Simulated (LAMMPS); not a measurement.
One boundary with several potentials: a symmetric tilt boundary about [001] in SiC (zinc blende), boundary plane (320) of one grain on (3-20) of the other, Σ13.

Models:
- MEAM SiC.meam: classical force field (static), pair style meam, file SiC.meam (LAMMPS)
- SiC.edip: classical force field (static), pair style edip/multi, file SiC.edip (LAMMPS)
- SiC.gw: classical force field (static), pair style gw, file SiC.gw (LAMMPS)
- SiC.vashishta: classical force field (static), pair style vashishta, file SiC.vashishta (LAMMPS); P. Vashishta, R. K. Kalia, A. Nakano, and J. P. Rino. J. Appl. Phys. 101, 103515 (2007).
- SiC_Erhart-Albe.tersoff: classical force field (static), pair style tersoff, file SiC_Erhart-Albe.tersoff (LAMMPS); Erhart and Albe, Phys Rev B, 71, 035211 (2005)

```tsv
potential	energy	excess volume	lattice constant
SiC.edip	2.19 J/m²	0.36 Å	4.362 Å
MEAM SiC.meam	3.38 J/m²	0.25 Å	4.360 Å
SiC.gw	2.09 J/m²	0.07 Å	4.360 Å
SiC_Erhart-Albe.tersoff	2.75 J/m²	0.38 Å	4.359 Å
SiC.vashishta	3.23 J/m²	1.09 Å	4.358 Å
```

Caution: in zinc blende a boundary also has a polarity, which the axes of the two grains fix.

Caution (rows SiC.gw; SiC_Erhart-Albe.tersoff): the lowest energy was reached by under three starts, so a lower structure may have been missed.
